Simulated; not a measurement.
Ga vacancy + O vacancy (metastable alpha Ga2O3 host)

Calculation: PBE, PAW (plane waves to 420 eV). The supercell holds 120 host sites (2×2×1 repeats of the unit cell), with a 2×2×2 Γ-centred k-point sampling for the final energies. Sites at the start: the Ga site; O 1.95 Å away. Energies of charged states are corrected for periodic images (point charge plus alignment at distant sites). Dielectric constants: PBE linear response of the host. Host gap at this level: 2.40 eV. These values are not converged in cell size to better than tenths of an eV. PBE underestimates the host's gap, which shifts levels and can delocalise carriers. Spin–orbit coupling is left out. Each state is the lowest found from its start.

Formation energies E_f are given with the Fermi level at the valence-band maximum. Chemical conditions: Ga-rich (Δμ(Ga) = 0.00 eV, Δμ(O) = -2.99 eV; only phases computed here count, gases as isolated molecules at 0 K); O-rich (Δμ(Ga) = -4.48 eV, Δμ(O) = 0.00 eV; only phases computed here count, gases as isolated molecules at 0 K). Reference phases: Ga: alpha gallium, O: O2 molecule in a box.

The name describes the start.

Charges from +1 to −1 were run; one beyond them could lie lower near a band edge.

| charge | moment (μB) | point group | largest move off a lattice site (Å) | image correction with alignment (eV) | E_f, Ga-rich (eV) | E_f, O-rich (eV) | above the lowest spin state (eV) |
|---|---|---|---|---|---|---|---|
| +1 | 2.0 | C1 | 0.30 | -0.24 | 4.77 | 3.28 | 0.00 |
| +1† | not spin-polarised | – | 0.30 | -0.25 | – | – | 0.19 |
| 0 | 1.0 | C1 | 0.30 | 0.00 | 4.96 | 3.47 | 0.00 |
| 0 | 1.0 | C1 | 0.30 | 0.00 | 4.96 | 3.47 | 0.00 |
| −1 | not spin-polarised | C1 | 0.30 | 0.41 | 5.48 | 3.99 | 0.00 |
| −1 | 0.0 | C1 | 0.31 | 0.41 | 5.48 | 3.99 | 0.00 |

† A state of higher energy that isn't settled.

Point groups are those of the whole cell at tolerances of 0.03 and 0.1 Å ("near" where only the looser one holds); none is given for unsettled states.

Starting moments that weren't kept: charge 0 began with 3 μB and ended with 1.0; charge −1 began with 2 μB and ended with 0.0.

Transition levels above the valence-band maximum: ε(+1/0) = 0.19 eV; ε(0/−1) = 0.52 eV. On the lower envelope of the bound states, inside the gap: (+1/0) at 0.19 eV; (0/−1) at 0.52 eV.

Flagged in the runs: a host whose relaxation on this sampling wasn't shown to rest.

All states together cost around 11 core-hours (rough).
